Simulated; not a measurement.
## A series of runs on NaMg6Mn (P1, 8 atoms in the cell)

```
NaMg6Mn
1.0
    5.08143     0.00000     0.00000
    0.00000     3.22875     5.47543
    0.00000    -3.22875     5.47543
Na Mg Mn
1 6 1
Direct
  0.50060   0.32952   0.33050
  0.49182   0.33293   0.83894
  0.49670   0.83654   0.33758
  0.02219   0.15003   0.68330
  0.00053   0.67248   0.16233
  0.99688   0.67768   0.65443
  0.99587   0.17300   0.15857
  0.49541   0.82783   0.83436
```
Moments meant for the start (each program seeds them in its own way; μB, in the order of the atoms Na Mg Mg Mg Mg Mg Mg Mn): 0.0 0.0 0.0 0.0 0.0 0.0 0.0 4.0.

Base run A: the program with PBEsol, PAW files made with PBE, self-consistent single point.

Its settings: kpoints.mp_grid.grid = 5 5 5; hamiltonian.xc = pbesol; hamiltonian.pseudopotentials = {kind: paw} (the program's default PAW files); magnetization.spin_polarized = true; scf.occupations.method = cold; scf.occupations.width = 0.272 eV.

The starting cell comes from a database of computed structures (which also holds hypothetical and non-ambient phases and stackings), without a prior relaxation at this level. Its atoms were displaced at random from the sites of space group no. 38. With one magnetic atom in the cell only a parallel order is possible. The program's pressure includes its estimate of the finite-basis (Pulay) stress.

A dash stands where there is no value to compare (another energy zero or no entropy term, no result, no spin, no clean gap, or a mesh too coarse for one). 

Run A gave: pressure (GPa) -0.69; largest force (eV/Å) 0.344; size of the net moment (μB/atom) 0.52.

Runs:
- B: hamiltonian.dispersion: default → d3bj [PBEsol-D3BJ]
- C: hamiltonian.xc: pbesol → rpbe; hamiltonian.dispersion: default → d3bj [RPBE-D3BJ]
- D: hamiltonian.dispersion: default → d3bjatm [PBEsol-D3BJ-ATM]
- E: hamiltonian.xc: pbesol → rpbe; hamiltonian.dispersion: default → d3bjatm [RPBE-D3BJ-ATM]
- F: hamiltonian.dispersion: default → d4 [PBEsol-D4]

Question: What does run B change against A?

Answer: The pressure goes from -0.69 to -2.69 GPa, the largest force moves little (0.344 to 0.343 eV/Å) and the size of the net moment stays at 0.52 μB/atom.

Question: What does run E change against A?

Answer: The pressure goes from -0.69 to -12.87 GPa, the largest force goes from 0.344 to 0.364 eV/Å and the size of the net moment stays at 0.52 μB/atom.

Question: What does run C change against A?

Answer: The pressure goes from -0.69 to -13.12 GPa, the largest force goes from 0.344 to 0.364 eV/Å and the size of the net moment stays at 0.52 μB/atom.

```csv
run,pressure (GPa),largest force (eV/Å),size of the net moment (μB/atom),dispersion energy (eV/atom)
A,-0.69,0.344,0.52,–
B,-2.69,0.343,0.52,-0.275
C,-13.12,0.364,0.52,-1.396
D,-2.45,0.343,0.52,-0.257
E,-12.87,0.364,0.52,-1.378
F,7.60,0.762,0.52,-0.068
```

Keys are those of the program.
